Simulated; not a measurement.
Base system: BaTiO3 (space group P4mm, No. 99; a = 3.972 Å, c = 4.113 Å). Axes: x, y, z lie along a, b, c of the conventional cell.

The values are results of DFT with r2SCAN, PAW potentials and a 500 eV plane-wave cutoff, without spin-orbit coupling, not measurements.

Strains are applied to the cell and any free atomic positions relax; under biaxial strain the out-of-plane vector relaxes too; under stress the whole cell relaxes.

One change was made to it. Results:

The smallest direct gap rises by 0.35 eV, from 2.70 eV to 3.05 eV; the shortest interatomic distance increases by 0.006 Å to 1.827 Å.

### Question
Name the change that was made.
(A) uniaxial stress, 3 GPa compression along z
(B) biaxial strain −0.56 %, plane normal [001], relaxed out of plane
(C) strain tensor (xx, yy, zz, yz, xz, xy) = (+0.12, −0.20, +0.56, −0.73, −0.37, +0.77) %
(D) uniaxial strain ε_xx = +0.43 %

### Answer
C, strain tensor (xx, yy, zz, yz, xz, xy) = (+0.12, −0.20, +0.56, −0.73, −0.37, +0.77) %. For comparison, the smallest direct gap in the other runs: uniaxial stress, 3 GPa compression along z gives 2.52 eV; biaxial strain −0.56 %, plane normal [001], relaxed out of plane gives 2.77 eV; uniaxial strain ε_xx = +0.43 % gives 2.69 eV.

The base cell and the other three runs hold Ti on the polar axis by symmetry, though tetragonal BaTiO3 is unstable at low temperature against shifts of Ti off that axis. The shear in C breaks this symmetry and Ti moves sideways: side Ti–O bonds of 1.99 Å in the base shorten to 1.90 Å on one side and lengthen to 2.08 Å on the other. The change in the gap therefore includes this shift and is not the effect of strain on a fixed tetragonal arrangement. All final runs are without spin polarisation.
